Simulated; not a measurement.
# Response to strain in ZnCu2SnS4

Consider ZnCu2SnS4 (space group I-4, No. 82; a = 5.374 Å, c = 10.755 Å). Axes: x, y, z lie along a, b, c of the conventional cell.

Strains are applied to the cell and any free atomic positions relax; under biaxial strain the out-of-plane vector relaxes too.

Computed with PBEsol, PAW, 420 eV (scalar-relativistic without spin-orbit coupling).

Notes on the quantities. energy relative to the base: free energy F; pressure: mean of the normal stresses, compression positive.

| change | energy relative to the base | pressure | volume per atom |
|---|---|---|---|
| base | 0 meV/atom | 0.0 GPa | 19.41 Å³ |
| biaxial strain +1.50 %, plane normal [001], relaxed out of plane | +2.3 meV/atom | -0.8 GPa | 19.61 Å³ |
| biaxial strain +2.25 %, plane normal [001], relaxed out of plane | +5.1 meV/atom | -1.2 GPa | 19.70 Å³ |
| biaxial strain +3.00 %, plane normal [001], relaxed out of plane | +8.9 meV/atom | -1.6 GPa | 19.79 Å³ |

No phonon test of stability was made. The final runs are not spin-polarised.
